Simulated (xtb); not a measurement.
xtb 6.7.1, GFN2-xTB: 1,3-cyclohexadiene cation (C1=CCCC=C1), charge +1, multiplicity 2, 14 atoms. The geometry is a generated start, not checked to be a minimum at this level.

- method = GFN2-xTB
- --acc = 1 (default)
- --etemp (K) = 300 (default)
- detailed input (--input) = none: ANC optimiser, Lindh (1995) Hessian, microcycle=20, maxdispl=1.0, hlow=0.01 (default)
- basis functions = 32
- valence electrons = 31

```xyz
14

C      0.4525    -1.3048     0.3599
C      1.4683    -0.5139     0.0220
C      1.2499     0.9017    -0.2182
C      0.0175     1.3741    -0.3926
C     -1.1640     0.4480    -0.3893
C     -0.9298    -0.7471     0.5359
H      0.5984    -2.3524     0.5810
H      2.4746    -0.8938    -0.0659
H      2.1139     1.5481    -0.2589
H     -0.1675     2.4176    -0.6009
H     -1.3217     0.0920    -1.4164
H     -2.0686     0.9808    -0.0886
H     -1.6822    -1.5187     0.3472
H     -1.0413    -0.4317     1.5847
```

Charge 1 and multiplicity 2 are set for this test and not shown to be the ground state. GFN-xTB has no spin term: --uhf 1 sets the occupations alone.

The structure is relaxed from this start with --opt LEVEL for the levels crude, sloppy, loose, lax, normal, tight, vtight, extreme, once each. Up to the end of the extreme run atoms move by at most 0.56 Å along an axis.

### Question
What is the loosest level that ends within 1 meV of the extreme run, and how many cycles does it take?

### Answer
lax: 14 cycles against 22, ending 0.16 meV above.

```tsv
level	cycles	energy above the extreme run (meV)	gradient norm (eV/Å)
crude	5	26	0.48
sloppy	10	1.4	0.16
loose	10	1.4	0.16
lax	14	0.16	0.036
normal	14	0.16	0.036
tight	17	0.050	0.030
vtight	22	under 0.01	0.0025
extreme	22	—	0.0025
```
